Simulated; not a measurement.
## PbI2 under a change: 4 layers

Base system: PbI₂ in the CdI2 type structure (space group P-3m1, No. 164; a = 4.560 Å, c = 7.056 Å).

Modification: a free-standing slab of 4 layers (12 atoms, 3 a layer) is cut normal to the stacking axis, with 15 Å of vacuum and the in-plane cell relaxed.

The values are results of r2SCAN+rVV10 (plane waves to 500 eV, PAW, no SOC), earlier PAW set, not measurements. Γ-centred 8×8×1 mesh, Fermi–Dirac width 0.05 eV, for the changed cell.

- Layer's space group (with vacuum): P-3m1 (No. 164)
- Shortest interatomic distance: 3.236 Å (base 3.236 Å)
- Band gap: 2.67 eV (base 2.59 eV)
- Gap character: direct at Γ
- Electron mass (in plane): 0.25 mₑ (at Γ)
- Valence-band top at Γ (three highest levels, from the VBM): 0.00, -0.18, -0.44 eV
- Excess energy per area of both faces (slab less bulk energy over the cell's area: twice a surface energy): 0.19 J/m²
- Thickness between the outermost nuclei: 24.93 Å

Final structure:

```yaml
crystal:
  lattice:
    - [4.56033, 0.00000, 0.00000]
    - [2.28016, 3.94936, 0.00000]
    - [0.00000, 0.00000, 39.92977]
  atoms:
    - { symbol: I, position: [0.66667, 0.66667, 0.18783] }
    - { symbol: Pb, position: [0.00000, 0.00000, 0.23495] }
    - { symbol: I, position: [0.33333, 0.33333, 0.28206] }
    - { symbol: I, position: [0.66667, 0.66667, 0.36453] }
    - { symbol: Pb, position: [0.00000, 0.00000, 0.41165] }
    - { symbol: I, position: [0.33333, 0.33333, 0.45876] }
    - { symbol: I, position: [0.66667, 0.66667, 0.54124] }
    - { symbol: Pb, position: [0.00000, 0.00000, 0.58835] }
    - { symbol: I, position: [0.33333, 0.33333, 0.63547] }
    - { symbol: I, position: [0.66667, 0.66667, 0.71794] }
    - { symbol: Pb, position: [0.00000, 0.00000, 0.76505] }
    - { symbol: I, position: [0.33333, 0.33333, 0.81217] }
```

Slab and bulk use different k-meshes, which limits the precision of the excess energy. With I and Pb present, leaving out spin-orbit coupling can change the band edges. Effective masses come from finite differences of ±0.01 Å⁻¹. No phonon test of stability was made.

The program is an electronic-structure code.
